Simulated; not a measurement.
Start from CdS in the zinc blende structure (space group F-43m, No. 216).

```
CELL_PARAMETERS angstrom
      0.00000     2.96355     2.96355
      2.96355     0.00000     2.96355
      2.96355     2.96355     0.00000
ATOMIC_POSITIONS crystal
  S  0.75000 0.75000 0.75000
  Cd 0.00000 0.00000 0.00000
```

Cartesian axes are those of the cell as printed.

The values are results of PBE, PAW, 420 eV (no spin-orbit coupling), earlier PAW set, not measurements.

Before the change:

- Shortest interatomic distance: 2.567 Å

It is then changed as follows: tensile biaxial strain of 2.39 % in the plane normal to [110], as in epitaxy on a mismatched substrate; the out-of-plane cell vector and the atoms relax.

Predict the new ratio −ε⊥/ε∥, shortest interatomic distance and in-plane stress.

The ratio −ε⊥/ε∥ comes out as 0.89; the shortest interatomic distance grows by 0.015 Å (2.567 Å → 2.582 Å); the mean in-plane stress (compression positive) comes out as -2.0 GPa.

A biaxial case was relaxed in a doubled cell and then solved in the primitive one. Stability against distortions was not tested.
